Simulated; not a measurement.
Starting structure for a constructed model of the (100) surface of fcc Ir, a layer of Os in place of the second plane (bottom of the slab: a bare face, its two planes held).

```
CELL_PARAMETERS angstrom
      2.73720     0.00000     0.00000
      0.00000     2.73720     0.00000
      0.00000     0.00000    26.00000
ATOMIC_POSITIONS crystal
  Ir 0.50000 0.50000 0.31320
  Ir 0.00000 0.00000 0.38764
  Ir 0.50000 0.50000 0.46209
  Ir 0.00000 0.00000 0.53653
  Os 0.50000 0.50000 0.61166
  Ir 0.00000 0.00000 0.68680
```

Level of theory: PBE (plane waves to 420 eV, PAW).

Model: 6-atom slab, 9.7 Å thick at the start (thin: gaps and levels are the slab's own), 14x14x1 mesh, Fermi-Dirac 0.1 eV, dipole correction, 2 atoms held, the rest relaxed; start symmetry kept, larger cells not searched; no spin, no spin-orbit, no U. Held atoms (counted from 1): 1, 2.

Problem. Which atoms move most when this structure relaxes, how far, and what energy is gained?

Solution. the energy falls by 0.18 eV. It is one candidate, not shown to be the stable structure of the face. Moves over a fifth of the largest (Å, atoms counted from 1):

```csv
atom,Δx,Δy,Δz
Ir6,0.00,0.00,-0.17
```

Path of the relaxation:

```
step  E − E_final (eV)  largest force component (eV/Å)
----  ----------------  ------------------------------
1                0.177                           1.718
2                0.103                           1.624
3                0.003                           0.114
4                0.000                           0.039
5                0.000                           0.004
```
